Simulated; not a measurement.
V₂CAs (P6_3/mmc), the program with PBEsol, DFPT electron-phonon coupling, linearised Boltzmann equation: phonon-limited resistivity 33.2 μΩ·cm at 300 K along y (a = (3.07, 0.00, 0.00) Å; b = (-1.54, 2.66, 0.00) Å; c = (0.00, 0.00, 11.28) Å), 47.4 μΩ·cm at 400 K, current-weighted mean free path 4.3 nm, Drude plasma energy 3.87 eV.

Question: What is the classical skin depth at 100 GHz (nonmagnetic, μ₀ = 1.257×10⁻⁶ H/m)?

Answer: δ = √(ρ/(π f μ₀)) = 917 nm.

Question: What Drude relaxation time do resistivity and plasma energy imply?

Answer: ω_p = 5.88e15 s⁻¹, so τ = 1/(ε₀ ω_p² ρ) = 9.84 fs, a damping ħ/τ of 66.9 meV.

Question: What temperature coefficient of resistance follows, and how does it compare with 1/T?

Answer: (ρ₄₀₀ − ρ₃₀₀)/(100 K × ρ₃₀₀) = 4.28×10⁻³ K⁻¹, against 1/T = 3.33×10⁻³ K⁻¹ for a resistivity proportional to T. It lies higher because phonons are still being populated at 300 K; impurities would add a constant and lower it.

A metal at this level (no band gap). Only scattering by harmonic phonons is included (no impurities, grain boundaries, electron-electron scattering or thermal expansion). Spin-orbit coupling is left out. Halving the electron mesh (32x32x8) moves the resistivity by up to 2 % at 300 K, the mean free path by up to 4 %. Smearing 0.20 eV; phonons on a 5x5x2 q mesh, which this run doesn't test.

Computed structure with no diffraction record at hand here (it may be known, metastable or hypothetical): V2CAs (P6_3/mmc). Treated as nonmagnetic (a ferromagnetic start lost its moment, other orders weren't tried): V2CAs (P6_3/mmc).
